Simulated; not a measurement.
Take Li3Bi (space group Fm-3m, No. 225; a = 6.653 Å; a cell from a computed database, its experimental status unchecked) as the base.

Perturbation: an isotropic linear strain of +1.89 %, atoms relaxed at fixed cell.

Levels (PAW): PBEsol (420 eV, no spin-orbit coupling); r2SCAN (500 eV, spin-orbit coupling left out); HSE06 (420 eV, without spin-orbit coupling).

One geometry, relaxed with PBEsol, under each level:

| level | band gap | lowest conduction level above the VBM at special points | electron mass | pressure |
|---|---|---|---|---|
| PBEsol | 0.38 eV | X 0.38 eV; Γ 0.82 eV; U 1.16 eV; K 1.16 eV | 0.70 mₑ along k, 0.27 mₑ across (at X) | -1.50 GPa |
| r2SCAN | 0.75 eV | X 0.75 eV; Γ 1.38 eV; U 1.57 eV; K 1.57 eV | 0.66 mₑ along k, 0.26 mₑ across (off the special points) | -0.95 GPa |
| HSE06 | 0.78 eV | X 0.78 eV; Γ 1.37 eV; U 1.63 eV | – | – |

Single points use the geometry relaxed with PBEsol. Their cutoffs differ, which shifts pressures a little. The hybrid gap comes from the SCF mesh plus the semilocal run's edge points and a few special points and is an upper bound. Spin-orbit coupling, missing from the scalar runs, can matter with Bi. Effective masses come from finite differences of ±0.01 Å⁻¹. Along k means along the line from Γ to the band edge. No phonon test of stability was made.
